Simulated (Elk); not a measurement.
Short convergence ladders for ZnS (R3m, 2 atoms in the cell)

```yaml
crystal:
  lattice:
    - [0.00000, 2.71853, 2.71853]
    - [2.71853, 0.00000, 2.71853]
    - [2.71853, 2.71853, 0.00000]
  atoms:
    - { symbol: Zn, position: [0.00531, 0.00531, 0.00531] }
    - { symbol: S, position: [0.25000, 0.25000, 0.25000] }
```

Base method: Elk with PBE, all-electron FP-LAPW, Elk's shipped species files, APW+lo basis with extra local orbitals.

Base settings: xctype = 20; rgkmax = 7.5; stype = 3; swidth = 0.000734986 Ha; ngridk = 3 3 3; gmaxvr = 14 1/bohr; nxlo = 2; lorbcnd = true; rmtscf = 0.89; lmaxi = 3.

**The setting gmaxvr**

The mesh stays at the base's, so the ladder's end is converged at best in this setting alone.

Only quantities that move along the ladder and can be compared are tabulated; the gap is left out on so coarse a mesh.

| gmaxvr | free energy less the last step's (meV/atom) |
|---|---|
| 8 1/bohr | -2.72 |
| 10 1/bohr | -0.17 |
| 12 1/bohr | -0.34 |
| 14 1/bohr | -0.28 |
| 16 1/bohr | -0.17 |
| 20 1/bohr | -0.07 |
| 24 1/bohr | 0.00 |

Coarsest gmaxvr that holds the free energy within 2 meV/atom of the last step, with all finer ones: 10 1/bohr; the step before is off by 2.7 meV/atom.

**The setting lmaxo**

The mesh stays at the base's, so the ladder's end is converged at best in this setting alone.

Only quantities that move along the ladder and can be compared are tabulated; the gap is left out on so coarse a mesh.

```csv
lmaxo,free energy less the last step's (meV/atom)
3,21.81
4,3.23
5,-0.46
7,-0.15
8,0.00
```

Coarsest lmaxo that holds the free energy within 2 meV/atom of the last step, with all finer ones: 5; the step before is off by 3.2 meV/atom.

On the base run: the starting cell has typed, rounded lattice constants, without a prior relaxation at this level. Its lattice was rescaled by up to half a per cent. One atom was moved a little off its site on purpose. Values depend on the basis (sphere radii, cutoffs, local orbitals), which need not be converged.
